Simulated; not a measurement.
Model: alpha-Al2O3(0001), fully hydroxylated, (sqrt3 x sqrt3)R30 cell, 3 oxygen layers, lowest OH layer fixed; cell 8.3 x 8.3 Å at 120°; about 4 Å thick over its heavy atoms, 18 atoms held. Computed with PBE-D3(BJ) (plane waves to 420 eV, PAW). k mesh 1 x 1 x 1. Some slab states, those with an expected open shell, are spin-polarised and the others are not. Slab thickness, cell and mesh are as stated and are not converged limits. All energies are electronic energies at 0 K, without vibrations. Relaxed states are local minima reached from one prepared geometry each.

One SiH3 a cell is brought to alpha-Al2O3(0001). Relaxed result near the molecule:

| atom | x (Å) | y (Å) | z (Å) |
|---|---|---|---|
| O(0) | -6.376 | 5.400 | 6.212 |
| O(2) | -4.088 | 6.957 | 6.204 |
| O(3) | -3.913 | 4.159 | 6.154 |
| O(4) | -6.320 | 8.302 | 6.158 |
| O(5) | -1.559 | 8.346 | 6.203 |
| O(7) | -4.013 | 9.560 | 6.188 |
| H(48) | -6.186 | 4.943 | 7.043 |
| H(50) | -3.113 | 6.979 | 6.252 |
| H(51) | -3.607 | 4.351 | 7.050 |
| H(52) | -5.920 | 8.457 | 7.027 |
| H(53) | -1.346 | 8.709 | 7.074 |
| Si(a0) | -4.156 | 6.961 | 9.079 |
| H(a1) | -5.147 | 8.014 | 8.707 |
| H(a2) | -2.766 | 7.260 | 8.630 |
| H(a3) | -4.606 | 5.586 | 8.690 |

Question: What is the adsorption energy against the free SiH3 and the slab before, and how much of it is dispersion?

Answer: -0.36 eV (negative: bound); the D3 term gives -0.33 eV of it, the free SiH3 being spin-polarised. Its closest contact to the surface is H(a1) to H(52) at 1.90 Å.
